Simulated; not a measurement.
The reference is PtS2 in the CdI2 type structure (space group P-3m1, No. 164; a = 3.560 Å, c = 4.382 Å; layered; relaxed with 0.1 eV smearing). At this level of theory the layers collapse towards each other, so that c is far too short and the cell is a metal, whereas real PtS2 is a semiconductor; the response below is that of the collapsed cell. Axes: x lies along a and z along c of the hexagonal cell.

Level of theory: PBEsol-D3(BJ)/PAW, no spin-orbit coupling.

Perturbation: compressive biaxial strain of 3.00 % in the plane normal to [001], as in epitaxy on a mismatched substrate; the out-of-plane cell vector and the atoms relax.

### Question
How does this affect the ratio −ε⊥/ε∥?

### Answer
The ratio −ε⊥/ε∥ amounts to 1.26.

Whether these cells are dynamically stable was not tested. All final runs are without spin polarisation.
